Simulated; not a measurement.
Given:

```
InP
1.0
    0.02245     2.95529     2.95529
    2.95529     0.02245     2.95529
    2.95529     2.95529     0.02245
In P
1 1
Direct
  0.00064   0.00064   0.00064
  0.24936   0.24936   0.24936
```

Level of theory: PBEsol with spin-orbit coupling, rigid bands (plane waves, PAW). Condition of this run: uniaxial stress along [111] of -1 GPa (compression positive) (the target of the relaxation). How the cell was made: cell and atoms relaxed with PBEsol, then loaded as said.

**Question.** What conductivity effective mass do dilute electrons have at 300 K, taken from the conductivity averaged over directions?

**Answer.** 0.054 mₑ.

**Question.** What conductivity effective mass do dilute holes have at 300 K, taken from the conductivity averaged over directions?

**Answer.** 0.51 mₑ.

**Question.** And the band gap?

**Answer.** 0.49 eV at this level; semilocal functionals usually fall short of the measured gap.

Rigid bands, one relaxation time for all states, no polarons.
